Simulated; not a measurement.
## Uncharged defects in ZnO (wurtzite): r2SCAN from PBE

Each row is the formation energy of a neutral defect against the perfect crystal and the reservoirs named with it. Values in eV. V_X is an empty X site, X_Y an X atom on a Y site, X_i an atom off the sites. Rows that turn metallic or change their spin order or moment between the two levels are left out.

Computed with an electronic-structure code (plane waves, PAW), the program's default PAW set, cutoff 420 eV, 500 eV for r2SCAN. The structures are at rest with PBE, within the held lattices; other levels are single points on them. Neutral cells; Fermi-Dirac smearing of at most 0.10 eV in the solids, energies taken to zero width. The lattices are those relaxed with PBE, so at other levels the solids can be strained, which adds to the spread. A dispersion term (D3(BJ), or D4 for r2SCAN) was computed beside these levels and is taken off wherever the name lacks it. The PAW files were made for PBE and serve at the other functionals too. Space groups of crystals are read within 0.01 Å. No zero-point or thermal terms. No correction for cell size. Mesh and cell size may move defect energies by 0.1 eV or more. The value holds for the reservoirs listed; other chemical potentials shift it.
- A cell is symmetric and got no random move, so less symmetric positions weren't tried (row 1; row 2; row 3; row 4; row 5).
- A relaxation starts from a structure prepared with the learned potential CHGNet (all rows).
- A relaxation runs on a coarser mesh than the energies (row 1; row 2; row 4; row 5; row 6).

```tsv
system	spin state with PBE	PBE	r2SCAN
1. 2 H_i (96 sites; H_i amid 1 H; H_i amid 1 H; 0.8 Å apart; H2 (gas))	solids without spin	1.62	?
2. H_i (72 sites; H_i amid 1 O; H2 (gas))	no moments	0.85	0.92
3. 2 H_i + V_Zn (128 sites; V_Zn amid 4 O; H_i amid 1 O; H_i amid 1 O; 1.1 Å apart; H2O (gas))	solids without spin	0.29	0.24
4. V_O (96 sites; V_O amid 4 Zn; O2 (gas))	solids without spin	3.65	4.41
5. V_O (96 sites; V_O amid 4 Zn; Zn (hcp))	solids without spin	0.80	1.15
6. Al_Zn (32 sites; Zn (hcp); Al (fcc))	no moments	-2.74	-2.65
```

What does a linear fit of the r2SCAN value to the PBE value predict for the withheld row, and how well does it hold?

With x = the PBE value and y = the r2SCAN value, the five complete rows give Σx = 2.85, Σy = 4.07, Σx² = 22.2767, Σxy = 25.1291. The slope is b = (nΣxy − ΣxΣy)/(nΣx² − (Σx)²) = 1.104 and the intercept a = (Σy − bΣx)/n = 0.185 eV. The fitted rows themselves scatter about the line by 0.20 eV (root mean square; median size 0.20), most for row 3 (-0.27). For row 1, x = 1.62 gives y = 0.185 + (1.104) × (1.62) = 1.97 eV. The run itself gives 1.47 eV, so the line misses by 0.50 eV.

The program is a first-principles code.
